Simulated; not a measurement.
Consider the formation energy of TiS2 (CdI2 type, P-3m1) from the elements. Reaction: 2 S (Fddd) + Ti (hcp) → TiS2 (CdI2 type). Negative: the products are lower in energy. The value is per atom of the solid.

TiS2 (CdI2 type, P-3m1), 3 atoms in the cell; metallic (partly filled levels) with PBE; spin state with PBE: run without spin, k-point mesh 12×12×6 on the run's own vectors.
```
TiS2
1.0
    3.35893     0.00000     0.00000
   -1.67947     2.90892     0.00000
    0.00000     0.00000     5.51807
S Ti
2 1
Direct
  0.33333   0.66667   0.25896
  0.66667   0.33333   0.74104
  0.00000   0.00000   0.00000
```

S (Fddd), 32 atoms in the cell, k-point mesh 4×4×4 on the run's own vectors. Conventional cell: a = 10.325 Å, b = 12.697 Å, c = 24.379 Å, α = β = γ = 90.00°.

Ti (hcp, P6₃/mmc), 2 atoms in the cell; spin state with PBE: run without spin, k-point mesh 24×24×14 on the run's own vectors. Conventional cell: a = 2.8867 Å, b = 2.8867 Å, c = 4.5767 Å, α = 90.00°, β = 90.00°, γ = 120.00°.

All numbers come from an electronic-structure code, plane waves with PAW, its PAW set soft_1, cutoff 420 eV, 500 eV for r2SCAN. The structures are at rest with PBE+D3(BJ); other levels are single points on them, but for the rows marked own geometry. HSE06 runs on coarser k-point meshes, mended by the PBE difference between the two meshes. Some cells are metallic or hold partly filled levels, where a hybrid on a coarse mesh is less sure. Neutral cells; Fermi-Dirac smearing of at most 0.10 eV in the solids, energies taken to zero width. The lattices are those relaxed with PBE+D3(BJ), so at other levels the solids can be strained, which adds to the spread. Larger cells are relaxed from a start prepared with the learned potential CHGNet, on a coarser mesh till forces fall under 0.03 eV/Å, which some starts already meet. A dispersion term (D3(BJ), or D4 for r2SCAN) was computed beside these levels and is taken off wherever the name lacks it. Space groups of crystals are read within 0.01 Å. No zero-point or thermal terms. The structures are the rest points that the relaxations reached, not proven lowest. The state moves with the level: TiS2 (CdI2 type) is free of partly filled levels with HSE06+D3(BJ) but metallic or partly filled with PBE.

Problem. What is the computed value (r2SCAN)?

Solution. -1.48 eV/atom, for 2 S (Fddd) + Ti (hcp) → TiS2 (CdI2 type).

Problem. What do the other levels give, and how wide is the spread?

Solution. 
```csv
Level,value (eV/atom),less r2SCAN
PBE+D3(BJ),-1.35,0.13
r2SCAN+D4,-1.51,-0.03
HSE06+D3(BJ),-1.48,0.00
r2SCAN+D4 (own geometry),-1.52,-0.04
```

The levels shown span 0.17 eV/atom, from r2SCAN+D4 (own geometry) (-1.52) to PBE+D3(BJ) (-1.35).
